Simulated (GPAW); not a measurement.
## A self-consistent single point of ZrC (I4mm, 2 atoms in the cell) with GPAW

Method: PBE, GPAW PAW datasets PBE (gpaw-data 1.0.1) (plane waves; GPAW).

Input as run:

```python
from ase import Atoms
from ase.units import GPa
from gpaw import GPAW, PW, FermiDirac

atoms = Atoms(['Zr', 'C'],
              cell=[[0.000000, 2.357050, 2.357050],
                    [2.357050, 0.000000, 2.357050],
                    [2.357050, 2.357050, 0.000000]],
              scaled_positions=[[0.010606, 0.010606, -0.010606],
                                [0.500000, 0.500000, 0.500000]],
              pbc=True)

calc = GPAW(mode=PW(900),
            xc='PBE',
            kpts={'size': (6, 6, 6), 'gamma': True},
            occupations=FermiDirac(0.1),
            nbands=-10,
            symmetry={'symmorphic': False, 'tolerance': 0.0005},
            maxiter=150,
            txt='-')

atoms.calc = calc

energy = atoms.get_potential_energy()
print('Energy (eV):', round(energy, 6))
forces = atoms.get_forces()
print('Forces (eV/Ang):')
print(forces.round(5))
stress = atoms.get_stress()
print('Stress (GPa, Voigt):', (stress / GPa).round(4))
```

Output (repeated stretches shortened):

```
Input parameters:
  kpts: {gamma: True,
         size: (6, 6, 6)}
  maxiter: 150
  mode: {ecut: 900.0000000000001,
         name: pw}
  nbands: -10
  occupations: {fixmagmom: False,
                name: fermi-dirac,
                width: 0.1}
  symmetry: {symmorphic: False,
             tolerance: 0.0005}
  xc: PBE

species:
  Zr:
    name: Zirconium
    Z: 40.0
    valence: 12
    core: 28
    charge: 0.0
    file: Zr.PBE.gz

    # Using partial waves for Zr as LCAO basis

  C:
    name: Carbon
    Z: 6.0
    valence: 4
    core: 2
    charge: 0.0
    file: C.PBE.gz

    # Using partial waves for C as LCAO basis

Reference energy: -98921.199351  # eV

Spin-paired calculation

Convergence criteria:
 Maximum [total energy] change in last 3 cyles: 0.0005 eV / valence electron
 Maximum integral of absolute [dens]ity change: 0.0001 electrons / valence electron
 Maximum integral of absolute [eigenst]ate change: 4e-08 eV^2 / valence electron
 Maximum number of scf [iter]ations: 150

Symmetries present (total): 8
Symmetries with fractional translations: 0
216 k-points: 6 x 6 x 6 Monkhorst-Pack grid + [1/12,1/12,1/12]
30 k-points in the irreducible part of the Brillouin zone
       k-points in crystal coordinates                weights
   0:     0.00000000    0.00000000    0.00000000          1/216
   1:     0.16666667    0.00000000    0.16666667          4/216
   2:     0.16666667    0.16666667    0.00000000          2/216
   [... 7 lines left out ...]
          ...
  29:     0.50000000    0.50000000    0.50000000          4/216

Wave functions: Plane wave expansion
  Cutoff energy: 900.000 eV
  Number of coefficients (min, max): 1588, 1639
  Pulay-stress correction: 0.000000 eV/Ang^3 (de/decut=0.000000)

Occupation numbers: Fermi-Dirac:
  width: 0.1000  # eV

Eigensolver

Densities:
  Coarse grid: 24*24*24 grid
  Fine grid: 48*48*48 grid
  Total Charge: 0.000000

Density mixing:
  Method: separate
  Backend: pulay
  Linear mixing parameter: 0.05
  old densities: 5
  Damping of long wavelength oscillations: 50

Hamiltonian:
  XC and Coulomb potentials evaluated on a 48*48*48 grid
  External potential:
    NoExternalPotential

XC parameters: PBE with 2 nearest neighbor stencil

Number of atoms: 2
Number of atomic orbitals: 17
Number of bands in calculation: 18
Number of valence electrons: 16
Bands to converge: occupied

Density initialized from atomic densities
  17 bands from LCAO basis set
  1 band from random numbers

Atomic positions and initial magnetic moments

Positions:
   0 Zr    -0.000000   -0.000000    0.049998    ( 0.0000,  0.0000,  0.0000)
   1 C      2.357050    2.357050    2.357050    ( 0.0000,  0.0000,  0.0000)

Unit cell:
           periodic     x           y           z      points  spacing
  1. axis:    yes    0.000000    2.357050    2.357050    24     0.1134
  2. axis:    yes    2.357050    0.000000    2.357050    24     0.1134
  3. axis:    yes    2.357050    2.357050    0.000000    24     0.1134

  Lengths:   3.333372   3.333372   3.333372
  Angles:   60.000000  60.000000  60.000000

Effective grid spacing dv^(1/3) = 0.1237

     iter     time        total  log10-change:
                         energy   eigst   dens
iter:   1 --:--:--   -20.209264
iter:   2 --:--:--   -19.609570   -1.43  -0.86
iter:   3 --:--:--   -18.380260   -1.25  -0.93
iter:   4 --:--:--   -18.378343   -2.41  -1.43
iter:   5 --:--:--   -18.391677   -2.38  -1.56
iter:   6 --:--:--   -18.390168   -4.21  -2.47
iter:   7 --:--:--   -18.388223c  -3.40  -2.65
iter:   8 --:--:--   -18.388131c  -4.83  -3.04
iter:   9 --:--:--   -18.388115c  -6.20  -3.57
iter:  10 --:--:--   -18.388114c  -6.19  -3.71
iter:  11 --:--:--   -18.388115c  -8.26c -4.79c

Converged after 11 iterations.

Dipole moment: (0.000000, 0.000000, -0.859624) |e|*Ang

Energy contributions relative to reference atoms: (reference = -98921.199351)

Kinetic:        +12.505065
Potential:      -14.741223
External:        +0.000000
XC:             -16.497795
Entropy (-ST):   -0.012029
Local:           +0.351853
SIC:             +0.000000
--------------------------
Free energy:    -18.394129
Extrapolated:   -18.388115

Showing only first 2 kpts
 Kpt  Band  Eigenvalues  Occupancy
  0     6     11.07530    0.00122
  0     7     11.22314    0.00028
  0     8     11.44516    0.00003
  0     9     11.67347    0.00000

  1     6     10.01725    1.92015
  1     7     10.12509    1.78212
  1     8     10.60287    0.12879
  1     9     13.35189    0.00000

Fermi level: 10.33525

No gap
No difference between direct/indirect transitions
Energy (eV): -18.388115

Forces in eV/Ang:
  0 Zr    0.00000    0.00000   -0.29757
  1 C     0.00000    0.00000    0.29900

Stress tensor:
     0.009826     0.000000     0.000000
     0.000000     0.009826     0.000000
     0.000000     0.000000     0.006782
Stress (GPa, Voigt): [1.5743 1.5743 1.0866 0.     0.     0.    ]
```

The run converged in 11 iterations. GPAW prints stress with tension positive.

At such cutoffs GPAW's stress carries a finite-basis (Pulay) error, which enters relaxed cells too; its log prints stress with tension positive.

The starting cell has typed, rounded lattice constants, without a prior relaxation at this level. Its lattice was rescaled by up to half a per cent. One atom was moved a little off its site on purpose.
